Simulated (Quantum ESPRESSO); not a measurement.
Short convergence ladders for AlNi (Cmm2, 2 atoms in the cell)

```
CELL_PARAMETERS angstrom
      1.93288    -1.94733     0.00000
      1.93288     1.94733     0.00000
      0.00000     0.00000     3.09013
ATOMIC_POSITIONS crystal
  Al 0.00000 0.00000 0.01618
  Ni 0.50000 0.50000 0.50000
```

Base method: PBEsol, PSlibrary PAW (PBE) pseudopotentials (plane waves; Quantum ESPRESSO).

Base settings: ecutwfc = 50 Ry; ecutrho = 300 Ry; occupations = smearing; smearing = gauss; degauss = 0.0073499 Ry; input_dft = pbesol; potentials = {Al: Al.pbe-n-kjpaw_psl.1.0.0.UPF, Ni: Ni.pbe-n-kjpaw_psl.1.0.0.UPF}; K_POINTS = automatic 8 8 8 0 0 0; conv_thr = 1e-09 Ry; mixing_beta = 0.7.

The count of work is k-points × plane waves × bands × iterations; it is no time. Core times come from one kind of shared machine, to one figure; runs under 30 s give none.

**The k-point mesh at a smearing width of 0.02 eV**

In this ladder: degauss = 0.00147 Ry.

Only quantities that move along the ladder and can be compared are tabulated.

```csv
K_POINTS,free energy less the last step's (meV/atom),pressure (GPa),largest difference of a force vector from the last step's (eV/Å),count of work / last,core time / last (rough)
automatic 4 4 4 0 0 0,6.01,2.07,0.003,0.016,–
automatic 6 6 6 0 0 0,-2.65,1.78,0.001,0.033,0.08
automatic 9 9 8 0 0 0,-0.07,1.87,0.009,0.078,0.09
automatic 13 13 12 0 0 0,1.15,1.96,0.001,0.22,0.2
automatic 19 19 17 0 0 0,0.11,1.88,0.001,0.57,0.4
automatic 23 23 21 0 0 0,0.00,1.92,0.000,1.0,1
```

Coarsest K_POINTS that holds the free energy within 5 meV/atom of the last step, with all finer ones: automatic 6 6 6 0 0 0, at 0.033 of the last step's count of work and about 0.08 of the last step's time; the step before is off by 6.0 meV/atom.

Coarsest K_POINTS that holds the forces within 0.005 eV/Å of the last step, with all finer ones: automatic 13 13 12 0 0 0, at 0.22 of the last step's count of work and about 0.2 of the last step's time; the step before is off by 0.009 eV/Å.

Coarsest K_POINTS that holds the pressure within 0.1 GPa of the last step, with all finer ones: automatic 9 9 8 0 0 0, at 0.078 of the last step's count of work and about 0.09 of the last step's time; the step before is off by 0.14 GPa.

**The width of Fermi-Dirac smearing**

In this ladder: smearing = fd; K_POINTS = automatic 13 13 13 0 0 0.

Narrow widths need finer meshes than wide ones, so the last steps can hold mesh noise.

Only quantities that move along the ladder and can be compared are tabulated; pressure and forces are left out.

| degauss | free energy less the last step's (meV/atom) | energy extrapolated to zero width less the last step's (meV/atom) |
|---|---|---|
| 0.073499 Ry | -769.76 | 60.26 |
| 0.036749 Ry | -169.42 | 5.66 |
| 0.02205 Ry | -56.53 | -2.70 |
| 0.0073499 Ry | 0.00 | 0.00 |

Widest degauss that holds the energy extrapolated to zero width within 2 meV/atom: not settled: the last two steps still differ by 2.7 meV/atom, over half the tolerance, so the ladder does not show it.

Widest degauss that holds the free energy within 5 meV/atom: not settled: the last two steps still differ by 57 meV/atom, over half the tolerance, so the ladder does not show it.

The extrapolation to zero width removes most of the smearing's effect on the energy.

On the base run: the starting cell comes from a database of computed structures (which also holds hypothetical and non-ambient phases and stackings), without a prior relaxation at this level. Its lattice was rescaled by up to half a per cent. One atom was moved a little off its site on purpose. Spin polarisation is off.

Left out of this page: 2 runs of the series outside the window shown, repeating another row's setting, or not comparable.
